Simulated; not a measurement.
Tunnelling through a barrier is set by its complex band structure: the current falls as exp(−2κd) with the smallest κ.

```yaml
crystal:
  lattice:
    - [3.86997, 0.00000, 0.00000]
    - [-1.93499, 3.35150, 0.00000]
    - [1.93499, -1.11717, 3.15982]
  atoms:
    - { symbol: Al, position: [0.00000, 0.00000, 0.00000] }
    - { symbol: P, position: [0.75000, 0.25000, 0.75000] }
```

The cell is taken as given.

Transport runs along the normal of the first two printed cell vectors, the (111) plane of the conventional cell.

The gap is the functional's own. No spin-orbit coupling. Mid-gap values are those at the computed energy nearest the middle.

**Question.** Compute, with r2SCAN, the band gap and the smallest decay constant κ at mid-gap.

**Answer.** Gap 1.92 eV on a 10×10×10 mesh; κ = 0.165 1/Å, at the zone centre.
